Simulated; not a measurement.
Consider Hf3N4 (space group I-43d, No. 220).

```
CELL_PARAMETERS angstrom
     -3.32557     3.32557     3.32557
      3.32557    -3.32557     3.32557
      3.32557     3.32557    -3.32557
ATOMIC_POSITIONS crystal
  Hf 0.87500 0.25000 0.12500
  Hf 0.75000 0.37500 0.62500
  Hf 0.62500 0.75000 0.37500
  Hf 0.25000 0.12500 0.87500
  Hf 0.12500 0.87500 0.25000
  Hf 0.37500 0.62500 0.75000
  N  0.50000 0.00000 0.63945
  N  0.00000 0.13945 0.50000
  N  0.86055 0.86055 0.86055
  N  0.13945 0.50000 0.00000
  N  0.00000 0.63945 0.50000
  N  0.50000 0.00000 0.13945
  N  0.63945 0.50000 0.00000
  N  0.36055 0.36055 0.36055
```

Computed with PBEsol/PAW, no spin-orbit coupling.

For the base:

```
Property                   Value
-------------------  -----------
Smallest direct gap      1.02 eV
Gap character        direct at Γ
```

Perturbation: the cell is scaled by 0.9692 in all directions, atoms relaxed at fixed cell.

How does this affect the largest internal atomic displacement, smallest direct gap, energy relative to the base and gap character?

The largest internal atomic displacement comes out as 0.053 Å; the smallest direct gap increases by 0.20 eV to 1.22 eV; the energy goes up by 82 meV/atom; the gap character goes from direct at Γ to indirect, Γ–H (25 % along) → Γ.

With Hf present, leaving out spin-orbit coupling can change the band edges. The cells carry an imposed strain or load. No phonon test of stability was made.
